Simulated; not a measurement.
The parent structure is KNbO$_{3}$ in the cubic perovskite structure (space group Pm-3m, No. 221; a = 3.9962 Å).

Level of theory: plane-wave PAW DFT at the r2SCAN level (unnamed code 500 eV), scalar-relativistic without spin-orbit coupling.

For the base:

| Quantity | Value |
|---|---|
| Width of the top valence band | 1.10 eV |
| Smallest direct gap | 2.63 eV |
| Shortest interatomic distance | 1.998 Å |
| Band gap | 1.95 eV |

Now apply this change: a hydrostatic pressure of 30 GPa.

Task: Predict the new width of the top valence band, smallest direct gap, shortest interatomic distance and band gap.

Result: The width of the top valence band goes up by 0.17 eV to 1.27 eV; the smallest direct gap goes up by 0.20 eV, from 2.63 eV to 2.83 eV; the shortest interatomic distance drops by 0.077 Å to 1.921 Å; the band gap rises by 0.27 eV, from 1.95 eV to 2.22 eV.

Load acts through the strain it causes; cell and atoms are relaxed under it. Whether these cells are dynamically stable was not tested. No other phases were tried under pressure. Many cubic perovskites are stable only at high temperature; tilts and polar distortions were not tested. This is not the structure that KNbO3 has at room temperature and ambient pressure.
